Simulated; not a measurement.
Start of a relaxation of fluorite-type CoSi2 (0 0 1) on ceria (0 0 1) (film strained to the substrate, started from cuts of the bulks and a machine-learned relaxation; slabs Ce6O10 and Co4Si8, which can lie off the formulas), prepared with a machine-learned potential:

```yaml
crystal:
  lattice:
    - [3.86398, 0.00000, 0.01171]
    - [0.00000, 3.86398, -0.00317]
    - [-0.23663, 1.26434, 27.16872]
  atoms:
    - { symbol: Ce, position: [0.99615, 0.94973, 0.13450] }
    - { symbol: Ce, position: [0.48880, 0.47758, 0.03640] }
    - { symbol: Ce, position: [0.00893, 0.88862, 0.33364] }
    - { symbol: Ce, position: [0.50559, 0.42068, 0.23399] }
    - { symbol: Ce, position: [0.99777, 0.82389, 0.53041] }
    - { symbol: Ce, position: [0.50606, 0.35568, 0.43314] }
    - { symbol: O, position: [0.49080, 0.96446, 0.07916] }
    - { symbol: O, position: [0.98856, 0.46551, 0.08001] }
    - { symbol: O, position: [0.50879, 0.90503, 0.28388] }
    - { symbol: O, position: [0.00892, 0.40496, 0.28415] }
    - { symbol: O, position: [0.00225, 0.43650, 0.18215] }
    - { symbol: O, position: [0.50115, 0.93727, 0.18164] }
    - { symbol: O, position: [0.50217, 0.83733, 0.48914] }
    - { symbol: O, position: [0.00432, 0.33719, 0.48921] }
    - { symbol: O, position: [0.00730, 0.37117, 0.38634] }
    - { symbol: O, position: [0.50822, 0.87108, 0.38621] }
    - { symbol: Co, position: [0.74442, 0.74316, 0.77176] }
    - { symbol: Co, position: [0.24158, 0.27536, 0.67563] }
    - { symbol: Co, position: [0.76840, 0.69208, 0.96284] }
    - { symbol: Co, position: [0.25050, 0.21418, 0.86632] }
    - { symbol: Si, position: [0.25168, 0.75808, 0.72454] }
    - { symbol: Si, position: [0.76041, 0.25775, 0.72515] }
    - { symbol: Si, position: [0.75429, 0.29025, 0.62860] }
    - { symbol: Si, position: [0.35209, 0.78948, 0.63103] }
    - { symbol: Si, position: [0.26408, 0.70223, 0.91803] }
    - { symbol: Si, position: [0.75814, 0.20550, 0.91802] }
    - { symbol: Si, position: [0.74740, 0.22775, 0.82092] }
    - { symbol: Si, position: [0.24853, 0.72822, 0.82106] }
```

All values below come from PBE (plane waves to 420 eV, PAW). Scalar-relativistic, without spin–orbit coupling; the runs are not spin-polarised; cerium has no Hubbard term. Its k-point mesh 8×8×1, Fermi–Dirac width 0.05 eV.

Held fixed: cell quantities a, b, gamma; free forces relaxed under 0.04 eV/Å.

Question: What does it relax into, and how much energy is released?

Answer: The energy falls by 0.699 eV, and the distorted start straightens into a nearly tetragonal stack. Its space group is still found as P1, owing to small tilts and shifts left at the end of the relaxation.

```yaml
crystal:
  lattice:
    - [3.86393, 0.00013, 0.02248]
    - [0.00038, 3.86295, -0.08906]
    - [-0.15913, 0.65954, 26.58731]
  atoms:
    - { symbol: Ce, position: [0.89880, 0.83402, 0.12780] }
    - { symbol: Ce, position: [0.39915, 0.33417, 0.02755] }
    - { symbol: Ce, position: [0.89784, 0.83370, 0.33140] }
    - { symbol: Ce, position: [0.39831, 0.33397, 0.22952] }
    - { symbol: Ce, position: [0.89803, 0.83258, 0.53301] }
    - { symbol: Ce, position: [0.39776, 0.33321, 0.43301] }
    - { symbol: O, position: [0.39915, 0.83396, 0.07219] }
    - { symbol: O, position: [0.89918, 0.33415, 0.07220] }
    - { symbol: O, position: [0.39806, 0.83380, 0.28079] }
    - { symbol: O, position: [0.89807, 0.33395, 0.28079] }
    - { symbol: O, position: [0.89849, 0.33392, 0.17678] }
    - { symbol: O, position: [0.39859, 0.83405, 0.17678] }
    - { symbol: O, position: [0.39786, 0.83289, 0.49033] }
    - { symbol: O, position: [0.89781, 0.33296, 0.49031] }
    - { symbol: O, position: [0.89779, 0.33349, 0.38497] }
    - { symbol: O, position: [0.39784, 0.83360, 0.38498] }
    - { symbol: Co, position: [0.90002, 0.83252, 0.77682] }
    - { symbol: Co, position: [0.39900, 0.33283, 0.67925] }
    - { symbol: Co, position: [0.89951, 0.83270, 0.96862] }
    - { symbol: Co, position: [0.39990, 0.33251, 0.87588] }
    - { symbol: Si, position: [0.39993, 0.83237, 0.72763] }
    - { symbol: Si, position: [0.89919, 0.33302, 0.72763] }
    - { symbol: Si, position: [0.89924, 0.33262, 0.62894] }
    - { symbol: Si, position: [0.39858, 0.83358, 0.62896] }
    - { symbol: Si, position: [0.39958, 0.83219, 0.92473] }
    - { symbol: Si, position: [0.89995, 0.33309, 0.92474] }
    - { symbol: Si, position: [0.89969, 0.33194, 0.82613] }
    - { symbol: Si, position: [0.40000, 0.83289, 0.82613] }
```
